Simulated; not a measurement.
Phonon-limited resistivity of LuAl₂ (Fd-3m) against temperature in μΩ·cm, PBEsol, DFPT electron-phonon coupling, linearised Boltzmann equation, harmonic crystal at a fixed cell.

```csv
T,ρ
50 K,1.13
77 K,3.2
100 K,5.3
150 K,___
200 K,15.1
250 K,19.9
273 K,22
300 K,___
350 K,29
400 K,33
500 K,___
600 K,49
```

### Question
Some entries are withheld; supply them.

### Answer

- 150 K, ρ: 10.2
- 300 K, ρ: 24
- 500 K, ρ: 41

A metal at this level (no band gap). Only scattering by harmonic phonons is included (no impurities, grain boundaries, electron-electron scattering or thermal expansion). Spin-orbit coupling is left out, which matters with elements this heavy. The run warned that the eigensolver left some states short of its tolerance. Halving the electron mesh (20x20x20) moves the resistivity by up to 8 %. Smearing 0.20 eV; phonons on a 3x3x3 q mesh, which this run doesn't test and which matters most at low temperature.

The structure is the cubic Laves phase of LuAl₂, relaxed with PBEsol.
